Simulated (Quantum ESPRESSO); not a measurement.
Input and output of a self-consistent single point for SnSO4 (P-1, 24 atoms in the cell) (Quantum ESPRESSO).

Level of theory: PBEsol, GBRV 1.5 ultrasoft (PBESOL) pseudopotentials (plane waves; Quantum ESPRESSO).

The change in words: lattice scaled by 0.97; ecutwfc: 40 Ry → 24 Ry; ecutrho: 200 Ry → 120 Ry. Reference geometry:
```
SnSO4
1.0
    5.20122     0.00000     0.00000
   -0.74026     7.43125     0.00000
   -0.18746    -1.74148    10.60732
Sn S O
4 4 16
Direct
  0.28982   0.27483   0.14286
  0.71018   0.72517   0.85714
  0.30423   0.29915   0.63696
  0.69577   0.70085   0.36304
  0.21254   0.77181   0.08228
  0.78746   0.22819   0.91772
  0.75065   0.18570   0.40795
  0.24935   0.81430   0.59205
  0.15207   0.73874   0.70289
  0.84793   0.26126   0.29711
  0.31364   0.96934   0.11537
  0.68636   0.03066   0.88463
  0.46556   0.70352   0.53898
  0.53444   0.29648   0.46102
  0.95560   0.19590   0.50936
  0.04440   0.80410   0.49064
  0.35550   0.68325   0.97177
  0.64450   0.31675   0.02823
  0.75931   0.32418   0.80804
  0.24069   0.67582   0.19196
  0.36470   0.00936   0.62939
  0.63530   0.99064   0.37061
  0.07296   0.24340   0.95616
  0.92704   0.75660   0.04384
```

Reference input (self-consistent single point, DFT, PBEsol, plane waves, GBRV 1.5 ultrasoft (PBESOL) pseudopotentials): ecutwfc = 40 Ry; ecutrho = 200 Ry; occupations = smearing; smearing = fd; degauss = 0.0036749 Ry; potentials = {Sn: sn_pbesol_v1.4.uspp.F.UPF, S: s_pbesol_v1.4.uspp.F.UPF, O: o_pbesol_v1.2.uspp.F.UPF}; K_POINTS = automatic 3 2 2 0 0 0; conv_thr = 1e-10 Ry; mixing_beta = 0.5. This run's input differs from it in these lines:

```diff
@@ -13,4 +13,4 @@
     ntyp = 3
-    ecutwfc = 40
-    ecutrho = 200
+    ecutwfc = 24
+    ecutrho = 120
     occupations = 'smearing'
@@ -55,5 +55,5 @@
 CELL_PARAMETERS angstrom
-   5.2012210000     0.0000000000     0.0000000000
-  -0.7402570000     7.4312460000     0.0000000000
-  -0.1874610000    -1.7414790000    10.6073240000
+   5.0451840000     0.0000000000     0.0000000000
+  -0.7180490000     7.2083090000     0.0000000000
+  -0.1818370000    -1.6892350000    10.2891040000
```

Output (repeated stretches shortened):

```
     Self-consistent Calculation

     iteration #  1     ecut=    24.00 Ry     beta= 0.50

---- Real-time Memory Report at c_bands before calling an iterative solver
           229 MiB given to the printing process from OS
           147 MiB allocation reported by mallinfo(arena+hblkhd)
------------------

     total energy              =   -1244.59562965 Ry
     estimated scf accuracy    <       3.87223697 Ry

     iteration #  2     ecut=    24.00 Ry     beta= 0.50

---- Real-time Memory Report at c_bands before calling an iterative solver
           343 MiB given to the printing process from OS
   [... lines left out ...]

---- Real-time Memory Report at c_bands before calling an iterative solver
           365 MiB given to the printing process from OS
           184 MiB allocation reported by mallinfo(arena+hblkhd)
------------------

     total energy              =   -1245.81932948 Ry
     estimated scf accuracy    <          4.1E-10 Ry

     iteration # 14     ecut=    24.00 Ry     beta= 0.50

---- Real-time Memory Report at c_bands before calling an iterative solver
           365 MiB given to the printing process from OS
           184 MiB allocation reported by mallinfo(arena+hblkhd)
------------------
     End of self-consistent calculation

     the Fermi energy is     6.2184 ev

!    total energy              =   -1245.81932948 Ry
     estimated scf accuracy    <          5.9E-11 Ry
     smearing contrib. (-TS)   =      -0.00000000 Ry
     internal energy E=F+TS    =   -1245.81932948 Ry

     convergence has been achieved in  14 iterations

     Forces acting on atoms (cartesian axes, Ry/au):

     atom    1 type  1   force =    -0.00238698    0.00703953    0.01630622
     atom    2 type  1   force =     0.00238698   -0.00703953   -0.01630622
     atom    3 type  1   force =    -0.00158556    0.01255088    0.01615201
     atom    4 type  1   force =     0.00158556   -0.01255088   -0.01615201
     atom    5 type  2   force =    -0.00677273   -0.00091841   -0.00399862
   [... lines left out ...]

     Total force =     0.313389     Total SCF correction =     0.000028

          total   stress  (Ry/bohr**3)                   (kbar)     P=     -322.77
  -0.00223872   0.00000717  -0.00001285         -329.33        1.05       -1.89
   0.00000717  -0.00216897  -0.00001310            1.05     -319.07       -1.93
  -0.00001285  -0.00001310  -0.00217466           -1.89       -1.93     -319.90

   JOB DONE.
```

The run converged in 14 iterations. Against the reference run the free energy rises by 912 meV/atom, the pressure goes from -4.11 to -32.28 GPa, the largest force goes from 0.563 to 2.380 eV/Å and the gap on the mesh goes from 3.703 to 3.726 eV. A cutoff of 24 Ry is far too low for these pseudopotentials: compression alone would raise the pressure, and the strongly negative value is an artefact of the incomplete basis (Pulay stress). The changes in energy and forces also mix this basis error with the effect of compression.

The starting cell comes from a database of computed structures (which also holds hypothetical and non-ambient phases and stackings), without a prior relaxation at this level. Its lattice was rescaled by a random factor within 2.5 % of one. For this run, on top of that: lattice scaled by 0.97. Forces in this run, at its low cutoff, exceed 1 eV/Å.

Cost on one core of a shared machine: roughly 4 min.
